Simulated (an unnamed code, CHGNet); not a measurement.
Ladder of methods for the lattice parameter c of AlB2-type AlB2

Reference value: 3.255 Å (measured, 300 K, no zero-point or thermal correction, Al-deficient sample, Al0.89B2; as tabulated in Loa et al. (2002), arXiv:cond-mat/0206051).

```
level (code)            value (Å)  difference (%)
----------------------  ---------  --------------
CHGNet-r²SCAN (CHGNet)      3.331           +2.33
LDA (unnamed code)                3.231           -0.74
PBE (unnamed code)                3.290           +1.08
PBEsol (unnamed code)             3.266           +0.34
r²SCAN (unnamed code)             3.270           +0.46
HSE06 (unnamed code)              3.274           +0.58
PBE0 (unnamed code)               3.269           +0.43
```

The reference is not for a static lattice or low temperature, so close values are not ranked against it.

The reference has no zero-point or thermal correction, while the calculations are for a static lattice, so the differences are not the levels' errors alone. A static lattice is as a rule a little smaller than the measured one.  Cutoffs and k meshes differ between the levels. The unnamed code's density-functional and Hartree–Fock values are scalar-relativistic unless marked +SOC, with PAW data made under PBE.

Machine-learned potentials (CHGNet-r²SCAN) are trained on DFT data, which may include these solids.

Differences are worked out from the printed values.

The unnamed code is a first-principles code.
